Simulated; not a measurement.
```
Al16Ga3N3
1.0
    5.55477     0.00000     0.00000
   -2.77738     4.81057     0.00000
    0.00000     0.00000    28.06300
Ga N Al
3 3 16
Cartesian
  0.92914   1.60323   8.80379
  0.92438   4.81361   8.80379
 -1.85352   3.20430   8.80379
 -0.92705   4.80685   8.70450
  1.84900   3.20999   8.70450
 -0.92195   1.60429   8.70450
 -0.01897   1.60412  11.80902
 -1.37869   4.02493  11.80902
  2.77738   1.60352  11.87336
  1.39766   3.99208  11.80902
  0.00000   0.00000  14.19987
 -1.38429   2.40793  14.20344
  2.77747  -0.00513  14.20344
  1.38420   2.40777  14.20344
  4.16608   0.80176  16.51850
  2.77738   3.20705  16.51850
  1.38869   0.80176  16.51850
  0.00000   3.20705  16.52715
  0.00000   1.60352  18.89648
 -1.38869   4.00881  18.89648
  2.77738   1.60352  18.89519
  1.38869   4.00881  18.89648
```

Computed with PBE+D3(BJ) (plane waves to 420 eV, PAW). No spin–orbit coupling. Its k-point mesh 9×9×1, Fermi–Dirac width 0.05 eV. A dipole correction is on.

Problem. Name the layers and their stacking, and give its binding and band alignment.

Solution. Al-slab (2×2) on GaN-ML (√3×√3), twisted by 210.0° (the planes next to the gap being Ga/N below and Al above; GaN-ML a predicted or substrate-bound sheet, here free; layers strained to one cell); the local minimum reached from a spacing of 2.1 Å, and another start can end elsewhere.
* **step of the vacuum level across the stack (top less bottom)**: -0.05 eV
* **in-plane strain of Al-slab against the same thin slab relaxed alone**: +0.7 %
* **interaction energy of the frozen layers**: -35.5 meV/Å²
* **end of the far start of the same cell**: spacing 3.00 Å, energy 0.0 meV/Å² against this one
* **interaction energy without the D3 term at this geometry**: -6.6 meV/Å²
* **work functions of the lower and upper faces**: 4.08 and 4.03 eV
* **electron and hole barriers of GaN-ML, by shifting the isolated sheet's edges rigidly with the potential inside it**: 0.57 and 1.59 eV
* **work function of the free Al-slab face**: 4.07 eV
* **electron barrier by the Schottky–Mott rule, from the layers frozen as in the stack**: 1.21 eV
